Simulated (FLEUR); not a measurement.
FLEUR on PrAg (Pm-3m, 2 atoms in the cell)

A self-consistent loop that failed, and attempts to fix it. Method: DFT, PBEsol, all-electron FLAPW (FLEUR), scalar-relativistic valence.

Input:

```xml
<?xml version="1.0" encoding="UTF-8" standalone="no"?>
<fleurInput fleurInputVersion="0.39">
   <comment>
      PrAg crystal                                                                                        
   </comment>
   <calculationSetup>
      <cutoffs Kmax="3.8" Gmax="15.2" GmaxXC="15.2" numbands="0"/>
      <scfLoop itmax="80" minDistance="0.00001" maxIterBroyd="99" imix="Anderson" alpha="0.05" precondParam="0.0" spinf="2.0"/>
      <coreElectrons ctail="T" frcor="F" kcrel="0" coretail_lmax="0"/>
      <xcFunctional name="PBEs" relativisticCorrections="F"/>
      <magnetism jspins="2"/>
      <soc l_soc="F" theta="0.0" phi="0.0" spav="F"/>
      <expertModes spex="0" secvar="F"/>
      <geometryOptimization l_f="T" forcealpha="1.0" forcemix="BFGS" epsdisp="0.00001" epsforce="0.00001"/>
      <ldaU l_linMix="F" mixParam="0.05" spinf="1.0"/>
   </calculationSetup>
   <cell>
      <bzIntegration valenceElectrons="30.0" mode="hist" fermiSmearingEnergy="0.00183747">
         <kPointListSelection listName="default-1"/>
         <!-- k-points included here -->
         <xi:include xmlns:xi="http://www.w3.org/2001/XInclude" href="kpts.xml"> </xi:include>
      </bzIntegration>
      <!-- symmetry operations included here -->
      <xi:include xmlns:xi="http://www.w3.org/2001/XInclude" href="sym.xml"> </xi:include>
      <bulkLattice scale="1.0">
         <bravaisMatrix>
            <row-1>    7.1057462839947947     0.0000000000000000     0.0000000000000000</row-1>
            <row-2>    0.0000000000000000     7.1057462839947947     0.0000000000000000</row-2>
            <row-3>    0.0000000000000000     0.0000000000000000     7.1057462839947947</row-3>
         </bravaisMatrix>
      </bulkLattice>
   </cell>
   <atomSpecies>
      <species name="Praseodymi2.000" element="Pr" atomicNumber="59">
         <mtSphere radius="2.68" gridPoints="925" logIncrement="0.014"/>
         <atomicCutoffs lmax="10" lnonsphr="8"/>
         <electronConfig flipSpins="F">
            <coreConfig>(1s1/2) (2s1/2) (2p1/2) (2p3/2) (3s1/2) (3p1/2) (3p3/2) (4s1/2) (3d3/2) (3d5/2) (4p1/2) (4p3/2) (4d3/2) (4d5/2)</coreConfig>
            <valenceConfig>(5s1/2) (5p1/2) (5p3/2) (6s1/2) (4f5/2) (4f7/2)</valenceConfig>
            <stateOccupation state="(4f5/2)" spinUp="0.7857142857143" spinDown="0.5"/>
            <stateOccupation state="(4f7/2)" spinUp="1.7142857142857" spinDown="0.0"/>
         </electronConfig>
         <energyParameters s="6" p="6" d="5" f="4"/>
         <lo type="SCLO" l="0" n="5" eDeriv="0"/>
         <lo type="SCLO" l="1" n="5" eDeriv="0"/>
      </species>
      <species name="Silver (Ag)" element="Ag" atomicNumber="47">
         <mtSphere radius="2.68" gridPoints="925" logIncrement="0.014"/>
         <atomicCutoffs lmax="10" lnonsphr="8"/>
         <electronConfig flipSpins="F">
            <coreConfig>(1s1/2) (2s1/2) (2p1/2) (2p3/2) (3s1/2) (3p1/2) (3p3/2) (4s1/2) (3d3/2) (3d5/2)</coreConfig>
            <valenceConfig>(4p1/2) (4p3/2) (5s1/2) (4d3/2) (4d5/2)</valenceConfig>
            <stateOccupation state="(5s1/2)" spinUp="0.5" spinDown="0.5"/>
         </electronConfig>
         <energyParameters s="5" p="5" d="4" f="4"/>
         <lo type="SCLO" l="1" n="4" eDeriv="0"/>
         <lo type="HELO" l="2" n="5" eDeriv="0"/>
      </species>
   </atomSpecies>
   <atomGroups>
      <atomGroup species="Praseodymi2.000">
         <relPos label="                   1">1.000/2.000 1.000/2.000 1.000/2.000</relPos>
         <force calculate="T" relaxXYZ="TTT"/>
      </atomGroup>
      <atomGroup species="Silver (Ag)">
         <relPos label="                   2">.0000000000 .0000000000 .0000000000</relPos>
         <force calculate="T" relaxXYZ="TTT"/>
      </atomGroup>
   </atomGroups>
   <output dos="F" band="F" slice="F">
      <checks vchk="F" cdinf="F"/>
      <bandDOS minEnergy="-.5*Htr" maxEnergy="0.5*Htr" sigma="0.015" storeEVData="T"/>
      <vacuumDOS vacdos="F" integ="F" star="F" nstars="0" locx1="0.0" locy1="0.0" locx2="0.0" locy2="0.0" nstm="0" tworkf="0.0"/>
      <unfoldingBand unfoldBand="F" supercellX="1" supercellY="1" supercellZ="1"/>
      <plotting iplot="0" polar="F">
         <plot TwoD="T" vec1="  1.0  0.0  0.0" vec2="  0.0  1.0  0.0" vec3="  0.0  0.0  1.0" zero="  0.0  0.0  0.0" file="plot"/>
      </plotting>
      <chargeDensitySlicing numkpt="0" minEigenval="0.0" maxEigenval="0.0" nnne="0" pallst="F"/>
      <specialOutput eonly="F"/>
      <magneticCircularDichroism mcd="F" energyLo="-10.0" energyUp="0.0"/>
   </output>
  <!-- We include the file relax.xml here to enable relaxations (see documentation) -->
  <xi:include xmlns:xi="http://www.w3.org/2001/XInclude" href="relax.xml"> <xi:fallback/> </xi:include>
</fleurInput>

<!--
Command line when calling inpgen (only for documentation purposes):
inpgen -f inp.txt

Initial (original) inpgen input (only for documentation purposes):
PrAg crystal
&input film=f /
3.7601990000 0.0000000000 0.0000000000
0.0000000000 3.7601990000 0.0000000000
0.0000000000 0.0000000000 3.7601990000
1.8897261246
1.0 1.0 1.0

2
59 0.5000000000 0.5000000000 0.5000000000 : 2.00
47 0.0000000000 0.0000000000 0.0000000000 : 0.00

&comp jspins=2 /
&exco xctyp='PBEs' /
&kpt div1=7 div2=7 div3=7 /
&end /
-->
```

The program printed (abridged):

```
 Iteration:     1   Distance:      44.27690963 me/bohr^3
 Iteration:     2   Distance:      39.09947571 me/bohr^3
 Iteration:     3   Distance:     268.91732420 me/bohr^3
 Iteration:     4   Distance:     268.12784491 me/bohr^3
 Iteration:     5   Distance:     263.82803409 me/bohr^3
   [... 71 lines left out ...]
 Iteration:    77   Distance:       0.00404348 me/bohr^3
 Iteration:    78   Distance:       0.00325689 me/bohr^3
 Iteration:    79   Distance:       0.00194902 me/bohr^3
 Iteration:    80   Distance:       0.00175261 me/bohr^3
 Run finished successfully
 Stop message:
   all done

[file out, last iteration]
             iter=     80
[...]
          total density-effective poten   -2.4374893954E+04
          total charge density-energy d   -3.6014220712E+02
 Updated energy parameters for spin:           1
 Updated energy parameters for spin:           2
[...]
 fermi energy and band-weighting factors:

[...]
FERMIE:
   [... lines left out ...]
          first approx. to ef    (T=0)  :   0.341182 htr   (energy of the highest occ. eigenvalue)
FERHIS:  Fermi-Energy by histogram:
          bandgap                     :   0.000022 htr
          charge neutrality (T=0)     :   0.020408    (zero if the highest occ. eigenvalue is "entirely" occupied)
     EF_NEWTON:  Adjust Fermi-Energy by Newton-Method.
 Direct bandgap for spin            1 :    1.3289169988967009E-004  Htr
 Direct bandgap for spin            2 :    3.5822593553951787E-002  Htr
 ---->    free energy=                    -14554.1616986301 htr
   [... lines left out ...]
SPIN-2 FORCE FOR ATOM TYPE=  2  X=  0.000   Y=  0.000   Z=  0.000      FX_SP = 0.000000 FY_SP = 0.000000 FZ_SP = 0.000000
 ***** TOTAL FORCES ON ATOMS *****
 TOTAL FORCE FOR ATOM TYPE=  1  X=  3.553   Y=  3.553   Z=  3.553
                       FX_TOT= 0.000000 FY_TOT= 0.000000 FZ_TOT= 0.000000
 TOTAL FORCE FOR ATOM TYPE=  2  X=  0.000   Y=  0.000   Z=  0.000
                       FX_TOT= 0.000000 FY_TOT= 0.000000 FZ_TOT= 0.000000
No new postions, force convergence required= 0.00001; max force distance= 0.00000
---->    distance of charge densities for spin  1                 it=   80:     0.001572 me/bohr**3
---->    distance of charge densities for spin  2                 it=   80:     0.000764 me/bohr**3
---->    distance of charge densities for it=   80:     0.001743 me/bohr**3
---->    distance of spin densities for it=   80:     0.001753 me/bohr**3
GENERALIZED ANDERSON MIXING: alpha=   0.05000 History-length=79
     ******* it= 80  is completed********
```

Which changes of the SCF settings fix it?

This is not unique; one that fits is Convergence came with: maxIterBroyd: 99 → 20.

```json
[
 {"change": "maxIterBroyd: 99 → 20", "ending": "converged", "iterations": "57", "energy (eV/atom)": "-198019.4577", "net moment (μB/atom)": "1.29"},
 {"change": "imix: Anderson → aPulay", "ending": "not converged", "iterations": "80", "energy (eV/atom)": "–", "net moment (μB/atom)": "–"}
]
```

The starting cell comes from a database of computed structures (which also holds hypothetical and non-ambient phases and stackings), without a prior relaxation at this level. Its lattice was rescaled by a random factor within 2.5 % of one. Spin-orbit coupling is off.
